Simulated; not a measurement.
Start of a relaxation of zinc blende CdSe, (111) cell, strained to MgTe (CdSe held in this type, which need not be the stable form; held in plane at the lattice of MgTe):

```
CELL_PARAMETERS angstrom
      4.60327     0.00000     0.00000
     -2.30163     3.98654     0.00000
      0.00000     0.00000    10.39230
ATOMIC_POSITIONS crystal
  Cd 0.00000 0.00000 0.00000
  Se 0.00000 0.00000 0.25000
  Cd 0.33333 0.66667 0.33333
  Se 0.33333 0.66667 0.58333
  Cd 0.66667 0.33333 0.66667
  Se 0.66667 0.33333 0.91667
```

Computed with PBE (plane waves to 420 eV, PAW). Scalar-relativistic, without spin–orbit coupling. Its k-point mesh 9×9×3, Fermi–Dirac width 0.01 eV.

Held fixed: cell quantities a, b, angles; free forces relaxed under 0.01 eV/Å.

**Question.** What does it relax into, and how much energy is released?

**Answer.** The energy falls by 0.061 eV, and the end has space group R3m, which the start had and the run cannot lower.

```
CELL_PARAMETERS angstrom
      4.60327     0.00000     0.00000
     -2.30163     3.98654     0.00000
      0.00000     0.00000    10.30972
ATOMIC_POSITIONS crystal
  Cd 0.00000 0.00000 0.99465
  Se 0.00000 0.00000 0.25535
  Cd 0.33333 0.66667 0.32799
  Se 0.33333 0.66667 0.58868
  Cd 0.66667 0.33333 0.66132
  Se 0.66667 0.33333 0.92201
```
